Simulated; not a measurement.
An input (PBEsol/PAW, no spin-orbit coupling):

Input:
```yaml
crystal:
  lattice:
    - [6.2626250723, 0, 0]
    - [3.1313125361, 5.423592407, 0]
    - [3.1313125361, -1.8078641357, 6.008131183]
  atoms:
    - { symbol: In, position: [0.289313237, 0.3553433815, 0.0660301445] }
    - { symbol: In, position: [0.710686763, 0.6446566185, 0.9339698555] }
    - { symbol: In, position: [0.710686763, 0.1446566185, 0.4339698555] }
    - { symbol: In, position: [0.289313237, 0.8553433815, 0.5660301445] }
    - { symbol: S, position: [0.7971925995, 0.25, 0.75] }
    - { symbol: S, position: [0.2028074005, 0.75, 0.25] }
    - { symbol: S, position: [0.2028074005, 0.5471925995, 0.75] }
    - { symbol: S, position: [0.7971925995, 0.4528074005, 0.25] }
    - { symbol: S, position: [0.5, 0.9528074005, 0.75] }
    - { symbol: S, position: [0.5, 0.0471925995, 0.25] }
basis: { ecutwfc: 420, ecutrho_ratio: 4, xc_grid: 2, fft_grid_basis: typed }
kpoints: { mp_grid: { grid: [6, 6, 6] } }
hamiltonian:
  xc: pbesol
  dispersion: none
  pseudopotentials: { kind: paw }
scf: { occupations: { method: fermi_dirac, width: 0.05 } }
relax: { f_tol: 0.005, max_steps: 50, cell: { stress_tol: 0.01, fix: [a, b, gamma] } }
output: { forces: true, stress: true }
checkpoint: { write: state.ck, write_every: 1000 }
```

**Question.** Which symmetry and how many k-points will the program report, and about how many plane waves at Γ?

**Answer.** Space group R-3c (ITA 167) with 12 operations, k-points 32 of 216, and 4005 plane waves at Γ.

**Question.** And the final pressure?

**Answer.** 5.17 GPa (compression positive).

The cells carry an imposed strain or load. Whether these cells are dynamically stable was not tested. The cell was made from In₂S₃ in the corundum structure (space group R-3c, No. 167; a cell from a computed database, its experimental status unchecked) by this change: biaxial strain −4.73 %, plane normal [001], relaxed out of plane.
